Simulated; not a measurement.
```
Sn
1.0
    0.00000     3.21834     3.32542
    3.21834     0.00000     3.32542
    3.21834     3.21834     0.00000
Sn
2
Direct
  0.00000   0.00000   0.00000
  0.25000   0.25000   0.25000
```

Calculation: PBEsol, rigid bands (plane waves, PAW, scalar-relativistic). Condition of this run: biaxial stress xx = yy = 1 GPa (compression positive) (the target of the relaxation). Geometry: cell and atoms relaxed with PBEsol, then loaded as said.

Task: Is this a good metal at this level?

Result: No. No gap is resolved, and few carriers conduct, as in a semimetal or a zero-gap semiconductor. N(E_F) = 0.120 states/eV a cell at 300 K and the Drude plasma energy along the best axis is 1.17 eV, against 9 to 13 eV for Cu, Ag and Al at such levels.

Spin-orbit coupling is left out; it can open or close a small gap.
